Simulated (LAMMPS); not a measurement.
Liquid films of SiC at 3920 K.

Models:
- MEAM SiC.meam: classical MD, pair style meam, file SiC.meam (LAMMPS)
- SiC.edip: classical MD, pair style edip/multi, file SiC.edip (LAMMPS)
- SiC.gw: classical MD, pair style gw, file SiC.gw (LAMMPS)
- SiC.vashishta: classical MD, pair style vashishta, file SiC.vashishta (LAMMPS); P. Vashishta, R. K. Kalia, A. Nakano, and J. P. Rino. J. Appl. Phys. 101, 103515 (2007).
- SiCGe.tersoff-Si(D)-C: classical MD, pair style tersoff, file SiCGe.tersoff (SiCGe.tersoff-Si(D)-C) (LAMMPS); Tersoff, Phys Rev B, 39, 5566 (1989)
- SiC_Erhart-Albe.tersoff: classical MD, pair style tersoff, file SiC_Erhart-Albe.tersoff (LAMMPS); Erhart and Albe, Phys Rev B, 71, 035211 (2005)

| potential | surface tension | excess energy | rough cost (ms per atom and simulated ps) |
|---|---|---|---|
| SiC.edip | 0.27 ± 0.03 N/m | 0.41 J/m² | 1 to 3 |
| MEAM SiC.meam | 1.06 ± 0.09 N/m | 2.1 J/m² | 10 to 30 |
| SiC.gw | 0.66 ± 0.07 N/m | 1.0 J/m² | 3 to 10 |
| SiCGe.tersoff-Si(D)-C | 0.8 ± 0.1 N/m | 1.2 J/m² | 3 to 10 |
| SiC_Erhart-Albe.tersoff | 0.34 ± 0.10 N/m | 0.81 J/m² | 3 to 10 |
| SiC.vashishta | 0.21 ± 0.02 N/m | 0.65 J/m² | 10 to 30 |

Costs are rough: whole-run CPU time with set-up and analysis, from shared machines, in bands a factor of about three wide.

Caution: at ambient pressure real SiC sublimes or decomposes before or as it melts, so this liquid is the model's.

Uncertainties are statistical and leave out the potential's own error.
